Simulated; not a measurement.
**(AlP)11/(GaP)1 zinc blende (111) superlattice on GaAs**

A (111) superlattice of 11 double layers of AlP and 1 of GaP (both in the zinc blende type), in-plane lattice that of GaAs; the cell holds Al11P12Ga1.

These are PBE (plane waves to 420 eV, PAW) values and carry that method's errors. Scalar-relativistic, without spin–orbit coupling; PBE gaps are too small against experiment. Its k-point mesh 9×9×1, Fermi–Dirac width 0.01 eV.

period: 37.38 Å
in-plane lattice vector: 4.063 Å
strain of bulk AlP held on this lattice, in plane and along the normal: +4.32 %, then -2.06 %
strain of bulk GaP held on this lattice, in plane and along the normal: +4.36 %, then -1.65 %
PBE gap of the superlattice over the mesh and listed points off it: 1.27 eV

```yaml
crystal:
  lattice:
    - [4.06308, 0.00000, 0.00000]
    - [-2.03154, 3.51873, 0.00000]
    - [0.00000, 0.00000, 37.38494]
  atoms:
    - { symbol: Al, position: [0.00000, 0.00000, 0.99940] }
    - { symbol: P, position: [0.00000, 0.00000, 0.06329] }
    - { symbol: Al, position: [0.33333, 0.66667, 0.08275] }
    - { symbol: P, position: [0.33333, 0.66667, 0.14661] }
    - { symbol: Al, position: [0.66667, 0.33333, 0.16607] }
    - { symbol: P, position: [0.66667, 0.33333, 0.22992] }
    - { symbol: Al, position: [0.00000, 0.00000, 0.24937] }
    - { symbol: P, position: [0.00000, 0.00000, 0.31323] }
    - { symbol: Al, position: [0.33333, 0.66667, 0.33268] }
    - { symbol: P, position: [0.33333, 0.66667, 0.39654] }
    - { symbol: Al, position: [0.66667, 0.33333, 0.41599] }
    - { symbol: P, position: [0.66667, 0.33333, 0.47985] }
    - { symbol: Al, position: [0.00000, 0.00000, 0.49930] }
    - { symbol: P, position: [0.00000, 0.00000, 0.56316] }
    - { symbol: Al, position: [0.33333, 0.66667, 0.58261] }
    - { symbol: P, position: [0.33333, 0.66667, 0.64647] }
    - { symbol: Al, position: [0.66667, 0.33333, 0.66592] }
    - { symbol: P, position: [0.66667, 0.33333, 0.72978] }
    - { symbol: Al, position: [0.00000, 0.00000, 0.74924] }
    - { symbol: P, position: [0.00000, 0.00000, 0.81310] }
    - { symbol: Al, position: [0.33333, 0.66667, 0.83242] }
    - { symbol: P, position: [0.33333, 0.66667, 0.89612] }
    - { symbol: Ga, position: [0.66667, 0.33333, 0.91605] }
    - { symbol: P, position: [0.66667, 0.33333, 0.98013] }
```
